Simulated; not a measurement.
Consider a (001) superlattice of 6 double layers of GaAs and 6 of InAs (both in the zinc blende type), in-plane lattice that of GaAs strained by +3 %; the cell holds Ga6As12In6.

Method: PBE (plane waves to 420 eV, PAW). Spin–orbit coupling is left out; PBE gaps are too small against experiment. Its k-point mesh 8×8×1, Fermi–Dirac width 0.01 eV.

Task: Predict its period and gap.

Result: 
| Item | Value |
|---|---|
| period | 36.18 Å |
| in-plane lattice vector | 4.186 Å |
| strain of bulk GaAs held on this lattice, in plane and along the normal | +3.03 %, then -2.58 % |
| strain of bulk InAs held on this lattice, in plane and along the normal | -4.32 %, then +4.42 % |
| PBE gap of the superlattice over the mesh and listed points off it | under 0.05 eV |
